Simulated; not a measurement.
Input for Ti (body-centred cubic start, 16-atom cell) (the cell's shape is free, so the relaxation can leave the cubic start):

Input:
```yaml
crystal:
  lattice:
    - [1.62582, -4.87746, -4.87746]
    - [4.87746, 1.62582, 4.87746]
    - [-4.87746, -4.87746, 1.62582]
  atoms:
    - { symbol: Ti, position: [0.875, 0.25, 0.875] }
    - { symbol: Ti, position: [0.9375, 0.125, 0.4375] }
    - { symbol: Ti, position: [0.4375, 0.125, 0.9375] }
    - { symbol: Ti, position: [0.5, 0.0, 0.5] }
    - { symbol: Ti, position: [0.75, 0.5, 0.75] }
    - { symbol: Ti, position: [0.8125, 0.375, 0.3125] }
    - { symbol: Ti, position: [0.3125, 0.375, 0.8125] }
    - { symbol: Ti, position: [0.375, 0.25, 0.375] }
    - { symbol: Ti, position: [0.625, 0.75, 0.625] }
    - { symbol: Ti, position: [0.6875, 0.625, 0.1875] }
    - { symbol: Ti, position: [0.0, 0.0, 0.0] }
    - { symbol: Ti, position: [0.1875, 0.625, 0.6875] }
    - { symbol: Ti, position: [0.25, 0.5, 0.25] }
    - { symbol: Ti, position: [0.5625, 0.875, 0.0625] }
    - { symbol: Ti, position: [0.0625, 0.875, 0.5625] }
    - { symbol: Ti, position: [0.125, 0.75, 0.125] }
basis:
  ecutwfc: 500
  ecutrho_ratio: 4
  xc_grid: 4
kpoints:
  mp_grid: { grid: [5, 6, 5] }
hamiltonian:
  xc: r2scan
  dispersion: none
  pseudopotentials: { kind: paw }
scf:
  n_extra_bands: 30
  occupations: { method: fermi_dirac, width: 0.05 }
output:
  forces: true
  stress: true
relax:
  f_tol: 0.03
  max_steps: 90
  cell: { stress_tol: 0.15 }
```

Computed with r2SCAN (plane waves to 500 eV, PAW). Spin–orbit coupling is left out; the runs are not spin-polarised. Its k-point mesh 5×6×5, Fermi–Dirac width 0.05 eV.

Question: What does the end of the output print (band table and long remarks left out, numbers rounded to eight decimals)?

Answer: 
```
SCF converged after 4 iterations
Free energy (F): -40068.884384 eV
Harris-Foulkes:  -40068.884384 eV  (|F-HF|=6.40e-10)
Internal energy: -40068.684261 eV  (E = F + TS)
E sigma→0 (E₀):  -40068.784323 eV
Entropy (-TS):   -0.200123 eV (-12.508 meV/atom)
Fermi energy:    13.252234 eV
--- Per-component energies (eV) ---
  E_band       = -2726.628962
  E_kinetic    = 4359.330058
  E_local      = -12943.892085  (includes V_loc(G=0)·N_el)
  E_nonlocal   = 117.021048
  E_hartree    = 5299.284902
  E_xc         = -1484.627656
  E_vxc        = -2122.737068  (∫ρ·V_xc dr)
  E_paw        = -16907.403830  (= ΣΔE_a)
  E_vpaw       = -2881.344235  (= ΣTr[D̂ρ^β])
  E_aug_tail   = 0.001423  (compensation charges beyond the density's cutoff)
  E_vtau       = 146.422550  (kinetic-family band-sum trace: ∫τ·v_τ [+ j·A + Jᵃ·Aᵃ] dr)
  E_ewald      = -18504.342807
  E_core_change = -4.055314  (= ΣΔE_core)
  E_smearing   = -0.200123  (= −TS)
  E_closure    = 0.000000  (closes the sum)
  Σ components = -40068.884384   (vs F -40068.884384, Δ=0.00e0)
--- Forces (eV/Å), atoms counted from 1 ---
  atom   1  Ti    0.00000000    0.00000000    0.00000000
  atom   2  Ti    0.00000000    0.00000000     0.00000000
  atom   3  Ti     0.00000000     0.00000000     0.00000000
  atom   4  Ti     0.00000000     0.00000000    0.00000000
  atom   5  Ti     0.00000000     0.00000000    0.00000000
  atom   6  Ti     0.00000000     0.00000000    0.00000000
  atom   7  Ti     0.00000000     0.00000000    0.00000000
  atom   8  Ti    0.00000000    0.00000000    0.00000000
  atom   9  Ti     0.00000000     0.00000000     0.00000000
  atom  10  Ti     0.00000000    0.00000000     0.00000000
  atom  11  Ti    0.00000000    0.00000000     0.00000000
  atom  12  Ti    0.00000000    0.00000000     0.00000000
  atom  13  Ti     0.00000000     0.00000000     0.00000000
  atom  14  Ti     0.00000000    0.00000000    0.00000000
  atom  15  Ti    0.00000000    0.00000000     0.00000000
  atom  16  Ti     0.00000000    0.00000000     0.00000000
  max |Σ_I F_I| component: 1.40e-26 eV/Å
--- Stress (GPa, compression-positive) ---
        0.005598      -0.018972       0.009725
       -0.018972       0.007944      -0.018972
        0.009725      -0.018972       0.005598
  P = ⅓ Tr σ = 0.0064 GPa (0.064 kbar)
--- Relaxed structure (12 steps of the walk, 11 accepted, 2 SCFs on fresh bases) ---
  F+E_penalty+E_count = -40068.88438423 eV   max|allowed force component| = 1.719e-26 eV/Å   (the final SCF, on the basis selected at the relaxed cell)
  cell:  # Å, volume = 277.7349 Å³
    - [1.45513837, -6.16640312, -4.36306625]
    - [4.35616564, 2.05928516, 4.35616564]
    - [-4.36306625, -6.16640312, 1.45513837]
  atoms:
    - { symbol: Ti, position: [0.87500000, 0.25000000, 0.87500000] }
    - { symbol: Ti, position: [0.93750000, 0.12500000, 0.43750000] }
    - { symbol: Ti, position: [0.43750000, 0.12500000, 0.93750000] }
    - { symbol: Ti, position: [0.50000000, 0.0, 0.5] }
    - { symbol: Ti, position: [0.75000000, 0.5, 0.75000000] }
    - { symbol: Ti, position: [0.8125, 0.37500000, 0.3125] }
    - { symbol: Ti, position: [0.3125, 0.37500000, 0.8125] }
    - { symbol: Ti, position: [0.37500000, 0.25, 0.37500000] }
    - { symbol: Ti, position: [0.62500000, 0.75000000, 0.62500000] }
    - { symbol: Ti, position: [0.68750000, 0.62500000, 0.18750000] }
    - { symbol: Ti, position: [0.0, 0.0, 0.0] }
    - { symbol: Ti, position: [0.18750000, 0.625, 0.6875] }
    - { symbol: Ti, position: [0.25, 0.5, 0.25000000] }
    - { symbol: Ti, position: [0.5625, 0.87500000, 0.06250000] }
    - { symbol: Ti, position: [0.0625, 0.87500000, 0.5625] }
    - { symbol: Ti, position: [0.12500000, 0.75000000, 0.12500000] }
```

The relaxed crystal is no longer body-centred cubic: its cell has strained to one close to face-centred cubic (space group found: Immm).

Cost: very roughly 30 core-minutes.
